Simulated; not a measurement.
Start of a relaxation of monoclinic HfO2 (0 0 1) on diamond (0 0 1), surface atoms of the substrate counted as paired (film strained to the substrate, started from cuts of the bulks and a machine-learned relaxation), prepared with a machine-learned potential:

```xyz
98
Lattice="5.0509 0.0000 -0.0151 0.0000 5.0509 -0.0451 0.5386 1.4067 30.3971" Properties=species:S:1:pos:R:3 pbc="T T T"
C      5.0439     4.8306     1.5135
C      2.4727     4.8299     1.5168
C      5.0074     2.3271     1.5055
C      2.5047     2.3255     1.5117
C      1.2290     4.2922     0.8381
C      3.7585     5.2907     0.5758
C      1.2271     2.8565     0.8177
C      3.7542     1.8492     0.8406
C      3.7624     1.0638     3.3202
C      1.2375     1.0680     3.3700
C      3.7628     3.5945     3.3655
C      1.2373     3.5916     3.3214
C      5.0668     1.0533     2.4383
C      2.4533     1.0525     2.4443
C      4.9583     3.5888     2.4535
C      2.5626     3.5883     2.4580
C      5.0309     4.8772     5.1069
C      2.5037     4.8772     5.1147
C      5.0303     2.3459     5.1310
C      2.5044     2.3459     5.1387
C      1.2395     4.8607     4.2206
C      3.7646     4.8747     4.2173
C      1.2396     2.3433     4.2444
C      3.7647     2.3291     4.2382
C      3.7721     1.1013     6.9325
C      1.2465     1.1017     6.9421
C      3.7721     3.6313     6.9094
C      1.2465     3.6313     6.9156
C      5.0338     1.0933     6.0372
C      2.5053     1.0933     6.0449
C      5.0312     3.6215     6.0112
C      2.5078     3.6215     6.0189
C      5.0398     4.9096     8.6893
C      2.5139     4.9095     8.6968
C      5.0396     2.3844     8.6941
C      2.5138     2.3845     8.7013
C      1.2489     4.8999     7.8048
C      3.7744     4.9003     7.7974
C      1.2487     2.3758     7.8152
C      3.7743     2.3748     7.8076
C      3.7808     1.1598    10.5043
C      1.2562     1.1581    10.5159
C      3.7815     3.6488    10.4828
C      1.2565     3.6474    10.4916
C      5.0422     1.1446     9.6072
C      2.5153     1.1448     9.6144
C      5.0420     3.6420     9.5846
C      2.5164     3.6418     9.5921
C      5.0444     4.9467    12.1660
C      2.5280     4.9457    12.1782
C      5.0462     2.4252    12.3664
C      2.5284     2.4254    12.3734
C      1.2592     4.9343    11.3197
C      3.7829     4.9391    11.3087
C      1.2590     2.4143    11.4552
C      3.7847     2.4143    11.4431
C      3.7969     0.7303    14.0338
C      1.2726     0.7350    14.0353
C      3.7871     4.1583    14.0481
C      1.2583     4.1577    13.9917
C      5.0590     1.0845    13.1820
C      2.5267     1.0859    13.1938
C      5.0340     3.7831    13.1626
C      2.5371     3.7782    13.1772
Hf     2.4855     2.4646    16.4559
Hf     5.0657     5.1475    16.7594
O      1.3267     3.7440    17.4991
O      4.0778     4.4021    18.4211
O      3.7996     3.8145    15.4100
O      1.2211     3.7159    15.2182
O      4.0296     1.7971    17.6263
O      1.4433     1.2813    18.0426
O      1.2773     6.2070    15.3270
O      3.8307     1.2133    15.2709
Hf     2.4482     3.1941    21.8430
Hf     2.7747     5.5705    19.5395
Hf     5.0122     6.0067    22.2863
Hf     0.2895     2.7851    19.1370
O      1.1972     4.4719    22.7278
O      4.1916     5.2929    24.0487
O      3.6548     4.8462    21.2631
O      1.5080     4.0962    20.0527
O      3.9968     2.6198    23.0374
O      1.4717     2.0885    23.5306
O      1.2838     1.6867    20.7789
O      3.7852     2.1924    20.3104
Hf     2.4606     4.0256    27.3024
Hf     2.8125     1.3695    25.0908
Hf     5.0924     1.8242    27.8072
Hf     5.3640     3.6091    24.5434
O      1.3450     5.4129    28.2135
O      4.2801     6.2418    29.8039
O      3.6520     5.7480    26.8329
O      1.5788     4.8724    25.4632
O      4.0366     3.4292    28.3928
O      1.5275     2.9730    28.8773
O      1.2673     2.4906    26.2494
O      3.8023     3.0628    25.7428
```

Method: PBE (plane waves to 420 eV, PAW). No spin–orbit coupling; the runs are not spin-polarised. Its k-point mesh 5×5×1, Fermi–Dirac width 0.05 eV.

Held fixed: cell quantities a, b, gamma; free forces relaxed under 0.04 eV/Å.

### Question
What does it relax into, and how much energy is released?

### Answer
The energy falls by 9.670 eV, and the end has space group P1. The film doesn't stay monoclinic: its inner Hf atoms end with eight O neighbours, four nearer and four farther, as in strained tetragonal HfO2.

```xyz
98
Lattice="5.0505 -0.0014 -0.0641 -0.0016 5.0450 -0.2492 0.2382 0.1615 28.6832" Properties=species:S:1:pos:R:3 pbc="T T T"
C      4.8188     4.2098     0.7042
C      2.2933     4.2095     0.7363
C      4.8228     1.6843     0.8466
C      2.2978     1.6917     0.8783
C      1.0172     3.7474    -0.0517
C      3.5420     4.5905    -0.1239
C      1.0234     2.0336     0.0507
C      3.5492     1.2598     0.0553
C      3.5846     0.5110     2.6999
C      1.0600     0.5157     2.7677
C      3.5844     3.0396     2.6109
C      1.0585     3.0402     2.6071
C      4.8911     0.4681     1.8086
C      2.2559     0.4705     1.8399
C      4.7803     2.9940     1.6831
C      2.3650     2.9965     1.7157
C      4.8691     4.3862     4.2976
C      2.3438     4.3866     4.3296
C      4.8697     1.8636     4.4221
C      2.3444     1.8643     4.4541
C      1.0699     4.3390     3.4547
C      3.5952     4.3470     3.4224
C      1.0704     1.8262     3.5777
C      3.5957     1.8148     3.5461
C      3.6301     0.6894     6.2829
C      1.1049     0.6902     6.3165
C      3.6293     3.2138     6.1598
C      1.1040     3.2144     6.1903
C      4.8835     0.6451     5.3761
C      2.3542     0.6457     5.4081
C      4.8787     3.1699     5.2514
C      2.3574     3.1705     5.2834
C      4.9142     4.5617     7.8709
C      2.3889     4.5624     7.9030
C      4.9149     2.0385     7.9814
C      2.3896     2.0392     8.0135
C      1.1150     4.5187     7.0249
C      3.6403     4.5183     6.9929
C      1.1157     1.9961     7.1405
C      3.6410     1.9950     7.1085
C      3.6754     0.8806     9.8495
C      1.1500     0.8804     9.8813
C      3.6745     3.3740     9.7259
C      1.1491     3.3738     9.7583
C      4.9267     0.8356     8.9419
C      2.4013     0.8363     8.9739
C      4.9258     3.3298     8.8186
C      2.4006     3.3305     8.8506
C      4.9582     4.7328    11.3478
C      2.4330     4.7334    11.3780
C      4.9612     2.2187    11.6435
C      2.4359     2.2192    11.6722
C      1.1591     4.6913    10.5378
C      3.6852     4.6912    10.5056
C      1.1610     2.1726    10.7636
C      3.6873     2.1748    10.7314
C      3.7135     0.5887    13.3784
C      1.1985     0.6182    13.4005
C      3.7147     3.9805    13.2025
C      1.1997     4.0109    13.2411
C      4.9700     0.9192    12.5226
C      2.4474     0.9201    12.5535
C      4.9730     3.5982    12.3901
C      2.4451     3.5987    12.4212
Hf     2.4878     2.4217    15.7867
Hf     5.0150     4.9516    15.7935
O      1.1972     3.5879    17.0700
O      3.7237     3.8889    17.0757
O      3.7407     3.6109    14.5435
O      1.2105     3.6985    14.5892
O      3.8140     1.3885    17.1442
O      1.2884     1.0922    17.2424
O      1.2044     6.1629    14.4494
O      3.7365     1.0318    14.6892
Hf     2.5553     2.6817    20.9854
Hf     2.5219     5.0765    18.2851
Hf     5.0813     5.2041    20.8266
Hf    -0.0033     2.5534    18.4485
O      1.2787     3.7961    22.2092
O      3.8131     4.2218    22.1961
O      3.8415     3.6673    19.6694
O      1.3030     4.0913    19.6293
O      3.8749     1.6961    22.2716
O      1.3414     1.2732    22.3642
O      1.2434     1.5710    19.8013
O      3.7803     1.1411    19.7393
Hf     2.5994     2.9356    26.0979
Hf     2.5866     0.2878    23.6853
Hf     5.1259     0.4188    26.1862
Hf     5.1104     2.8117    23.5180
O      1.2724     4.1738    27.2736
O      3.7972     4.3504    27.2381
O      3.9197     3.9847    24.7813
O      1.3890     4.2843    24.7775
O      3.8180     1.7559    27.3944
O      1.2919     1.7242    27.4343
O      1.2882     1.7549    24.9159
O      3.8168     1.4761    24.8761
```
